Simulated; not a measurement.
**Ga(As,Sb) alloys, zinc blende start, 54-atom cells**

Cells and atoms relaxed. Order is of the mixed sites (0 random, negative unlike neighbours favoured); cells of high symmetry are ordered arrangements. Sheared cells and those that changed their type are left out. Enthalpies are against end members in the zinc blende type.

Level of theory: PBE (plane waves to 420 eV, PAW). Scalar-relativistic, without spin–orbit coupling.

```tsv
site fractions	space group	order in the first shell	volume (Å³/atom)	mixing enthalpy (meV a site of the first mixed sublattice)
As 0.185, Sb 0.815	Cm	+0.02	28.78	31
As 0.222, Sb 0.778	P1	+0.04	28.54	37
As 0.704, Sb 0.296	P1	-0.04	25.51	(withheld)
```

What belongs in the gaps?


- As 0.704, Sb 0.296, mixing enthalpy (meV a site of the first mixed sublattice): 45
